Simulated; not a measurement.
The reference is Hf in the hcp (Mg type) structure (space group P6_3/mmc, No. 194; relaxed with 0.1 eV smearing).

```xyz
2
Lattice="3.2040 0.0000 0.0000 -1.6020 2.7747 0.0000 0.0000 0.0000 5.0726" Properties=species:S:1:pos:R:3 pbc="T T T"
Hf     1.6020     0.9249     3.8044
Hf     0.0000     1.8498     1.2681
```

Cartesian axes are those of the cell as printed.

Calculations: PBE, scalar-relativistic without spin-orbit coupling.

Now apply this change: uniaxial strain ε_xx = +3.00 %, all other strain components held at zero; the atoms relax in the strained cell.

Task: Estimate the effect on the stress.

Result: The stress (xx, yy, zz, yz, xz, xy; compression positive) is (-4.7, -2.2, -2.0, 0.0, 0.0, 0.0) GPa.

Task: How does this affect the energy relative to the base?

Result: The energy increases by 10 meV/atom.

No phonon test of stability was made. All final runs are without spin polarisation.
